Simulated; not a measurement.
Cl on the 1x1 (100) surface of rock-salt MgO (cut with top plane Mg + O), one in a 2x2 cell, energies for each (36.2 Å²). Energies are against ½ Cl2(g), without zero-point or thermal terms; each row is named by its start.

Host crystal: rock-salt MgO, with a band gap (PBE, scalar-relativistic without spin-orbit coupling).

Level of theory: PBE (plane waves to 420 eV, PAW).

Slab: 33 atoms, 6.4 Å thick at the start under the adsorbate (thin: gaps and levels are the slab's own); k 3x3x1, smearing 0.01 eV, dipole-corrected; 16 atoms held, the rest relaxed; each run with such symmetry as its start has; spin-polarised, no spin-orbit, no U, no dispersion correction.

A negative adsorption energy means that the adsorbate is more stable on the surface than in its reference. Heights count from the host atoms within 0.3 Å of the top one. Moments of ungapped slabs depend on the mesh.

```
starting site                                       E_ads (eV)  height (Å)  nearest host atom (Å)                     bonded to  change of the vacuum step (eV)  lateral drift (Å)  moment (μB)
--------------------------------------------------  ----------  ----------  ---------------------  ----------------------------  ------------------------------  -----------------  -----------
top O                                                     0.20        2.28                 O 2.37  none by the length criterion                            1.69                0.0          1.0
top Mg                                                    0.49  (withheld)                Mg 2.43                            Mg                            2.44                0.0          1.0
hollow Mg-Mg-O-O                                          0.39        2.30                Mg 2.69                          2 Mg                            1.89                0.0          1.0
bridge Mg-O (span 2.1 Å)                            (withheld)        2.25                 O 2.42                            Mg                            1.61                0.4          1.0
```

**Question.** Complete the blanks.

**Answer.** 
- top Mg, height (Å): 2.57
- bridge Mg-O (span 2.1 Å), E_ads (eV): 0.16
